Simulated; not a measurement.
## Response to strain in MgB2

Base system: MgB$_{2}$ (space group P6/mmm, No. 191; a = 3.064 Å, c = 3.498 Å; relaxed with 0.1 eV smearing). Axes: x lies along a and z along c of the hexagonal cell.

Strains are applied to the cell and any free atomic positions relax.

Level of theory: PBEsol, PAW, cutoff 420 eV, no SOC.

Notes on the quantities. energy relative to the base: free energy F.

| change | energy relative to the base | volume per atom |
|---|---|---|
| base | 0 meV/atom | 9.48 Å³ |
| uniaxial strain ε_xx = −3.00 % | +12 meV/atom | 9.19 Å³ |
| uniaxial strain ε_xx = −2.50 % | +8.2 meV/atom | 9.24 Å³ |
| uniaxial strain ε_xx = −2.00 % | +5.2 meV/atom | 9.29 Å³ |
| uniaxial strain ε_xx = −1.50 % | +2.9 meV/atom | 9.34 Å³ |
| uniaxial strain ε_xx = −1.00 % | +1.3 meV/atom | 9.38 Å³ |
| uniaxial strain ε_xx = −0.50 % | +0.3 meV/atom | 9.43 Å³ |
| uniaxial strain ε_xx = +1.50 % | +2.8 meV/atom | 9.62 Å³ |
| uniaxial strain ε_xx = +2.00 % | +5.0 meV/atom | 9.67 Å³ |
| uniaxial strain ε_xx = +2.50 % | +7.8 meV/atom | 9.72 Å³ |

No phonon test of stability was made. All final runs are without spin polarisation.
